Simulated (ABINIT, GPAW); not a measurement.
## ABINIT against GPAW: the two-point bulk modulus of contact and wiring metals

PBE single points on the same cell and mesh in two programs: GPAW (plane waves, GPAW PAW datasets PBE (gpaw-data 1.0.1)) and ABINIT (plane waves, PAW (JTH v2.0 PBE PAW)), each at the cutoffs shown, which weren't converged row by row, so neither column is a reference. The number in brackets is the space group.

Here x stands for two-point bulk modulus, GPAW and y for two-point bulk modulus, ABINIT.

```
crystal      two-point bulk modulus, GPAW (GPa)  two-point bulk modulus, ABINIT (GPa)  cell as run (Å³/atom)    k mesh          cutoffs  valence electrons
-----------  ----------------------------------  ------------------------------------  ---------------------  --------  ---------------  -----------------
Cu3Au (221)                               165.8                                 158.6                  13.65     9×9×9  850 eV / 816 eV            44 / 68
Pd (225)                                  168.2                                 164.0                  15.81  10×10×10  600 eV / 653 eV            16 / 18
Cu (225)                                  181.4                                 177.2                  11.76  21×21×21  800 eV / 816 eV            11 / 19
Mo (229)                                  302.0                                 307.4                  15.63  10×10×10  600 eV / 544 eV            14 / 14
Ir (225)                                  356.7                                     ?                  14.84  14×14×14  550 eV / 544 eV            15 / 15
W (229)                                   396.2                                 400.5                  15.54  19×19×19  600 eV / 544 eV            14 / 14
```

Taking a straight line for y over the 5 complete rows: With u = x - 243, the rows have u = -77.20, -74.80, -61.60, 59.00, 153.20. Means: u -0.28000, y 241.54. About the means, the sum of products is 44405 and the sum of squares of u is 42300; the slope is their ratio. Least squares gives y = 241.83 + 1.04975·u. Residuals (row less fit): -2.19, 0.69, 0.03, 3.63, -2.15; standard error 2.78 (degrees of freedom: 3). Full agreement would be y = x; this line has slope 1.050 and stands -1.2 GPa from it at x = 243.0.

What does the fit predict for y at x = 356.7, and how far is the calculated value from it?

u = 113.70, so y = 241.83 + 1.04975 × 113.70 = 361.2 GPa. The calculation gives 363.4 GPa, 2.2 GPa above the prediction (0.9 % of the range of y in the table). The row lies between fitted rows. From the scatter of the fitted rows alone, a prediction at this place has a standard error of 3.41 GPa, so the miss is 0.6 times that.

Copying x would have missed this row by 6.7. The cells are not relaxed at this level: typed lattice constants and structures from a database of calculations, some with the lattice rescaled by up to 2.5 %. The modulus is -ΔP/Δln V between the cell and a copy with its lattice scaled by 0.98 at fixed fractional positions; it lies above the value at zero pressure where the cells are compressed, and held positions can raise it further. For Cu3Au, Pd and Cu the two columns treat unlike numbers of electrons as valence, which can move such rows off the line. The rows, and the inner row withheld, were drawn at random from non-magnetic crystals of this class with sound runs on fine meshes; tables whose line scatters by over 5 % of the range, or whose columns agree throughout, aren't shown.
